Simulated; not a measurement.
Consider a (111) superlattice of 4 double layers of CdSe and 5 of HgSe (both in the zinc blende type), in-plane lattice that of CdSe; the cell holds Cd4Se9Hg5 (CdSe held in this type, which need not be the stable form).

Calculation: PBE (plane waves to 420 eV, PAW). Scalar-relativistic, without spin–orbit coupling; with elements this heavy it can move edges by tenths of an eV. Its k-point mesh 9×9×1, Fermi–Dirac width 0.01 eV.

Q: Predict its period and gap.

A: 
* **period**: 32.54 Å
* **in-plane lattice vector**: 4.381 Å
* **strain of bulk HgSe held on this lattice, in plane and along the normal**: -1.03 %, then +0.84 %
* **PBE gap of the superlattice over the mesh and listed points off it**: under 0.05 eV
